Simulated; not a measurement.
Start of a relaxation of (MgSe)4/(CdS)5 zinc blende (111) superlattice on MgSe (MgSe and CdS held in this type, which need not be the stable form):

```yaml
crystal:
  lattice:
    - [4.23909, 0.00000, 0.00000]
    - [-2.11954, 3.67116, 0.00000]
    - [0.00000, 0.00000, 30.85653]
  atoms:
    - { symbol: Mg, position: [0.00000, 0.00000, 0.00000] }
    - { symbol: Se, position: [0.00000, 0.00000, 0.08413] }
    - { symbol: Mg, position: [0.33333, 0.66667, 0.11217] }
    - { symbol: Se, position: [0.33333, 0.66667, 0.19630] }
    - { symbol: Mg, position: [0.66667, 0.33333, 0.22434] }
    - { symbol: Se, position: [0.66667, 0.33333, 0.30847] }
    - { symbol: Mg, position: [0.00000, 0.00000, 0.33651] }
    - { symbol: Se, position: [0.00000, 0.00000, 0.42064] }
    - { symbol: Cd, position: [0.33333, 0.66667, 0.44844] }
    - { symbol: S, position: [0.33333, 0.66667, 0.53114] }
    - { symbol: Cd, position: [0.66667, 0.33333, 0.55871] }
    - { symbol: S, position: [0.66667, 0.33333, 0.64140] }
    - { symbol: Cd, position: [0.00000, 0.00000, 0.66897] }
    - { symbol: S, position: [0.00000, 0.00000, 0.75167] }
    - { symbol: Cd, position: [0.33333, 0.66667, 0.77923] }
    - { symbol: S, position: [0.33333, 0.66667, 0.86193] }
    - { symbol: Cd, position: [0.66667, 0.33333, 0.88950] }
    - { symbol: S, position: [0.66667, 0.33333, 0.97220] }
```

The numbers are results of PBE (plane waves to 420 eV, PAW), not measurements. Scalar-relativistic, without spin–orbit coupling. Its k-point mesh 9×9×1, Fermi–Dirac width 0.01 eV.

Held fixed: cell quantities a, b, angles; free forces relaxed under 0.02 eV/Å.

### Question
What does it relax into, and how much energy is released?

### Answer
The energy falls by 0.094 eV, and the end has space group P3m1, which the start had and the run cannot lower.

```yaml
crystal:
  lattice:
    - [4.23909, 0.00000, 0.00000]
    - [-2.11954, 3.67116, 0.00000]
    - [0.00000, 0.00000, 30.78156]
  atoms:
    - { symbol: Mg, position: [0.00000, 0.00000, 0.99677] }
    - { symbol: Se, position: [0.00000, 0.00000, 0.08113] }
    - { symbol: Mg, position: [0.33333, 0.66667, 0.10919] }
    - { symbol: Se, position: [0.33333, 0.66667, 0.19349] }
    - { symbol: Mg, position: [0.66667, 0.33333, 0.22159] }
    - { symbol: Se, position: [0.66667, 0.33333, 0.30591] }
    - { symbol: Mg, position: [0.00000, 0.00000, 0.33390] }
    - { symbol: Se, position: [0.00000, 0.00000, 0.41816] }
    - { symbol: Cd, position: [0.33333, 0.66667, 0.45080] }
    - { symbol: S, position: [0.33333, 0.66667, 0.53394] }
    - { symbol: Cd, position: [0.66667, 0.33333, 0.56063] }
    - { symbol: S, position: [0.66667, 0.33333, 0.64409] }
    - { symbol: Cd, position: [0.00000, 0.00000, 0.67079] }
    - { symbol: S, position: [0.00000, 0.00000, 0.75422] }
    - { symbol: Cd, position: [0.33333, 0.66667, 0.78085] }
    - { symbol: S, position: [0.33333, 0.66667, 0.86427] }
    - { symbol: Cd, position: [0.66667, 0.33333, 0.89125] }
    - { symbol: S, position: [0.66667, 0.33333, 0.97477] }
```
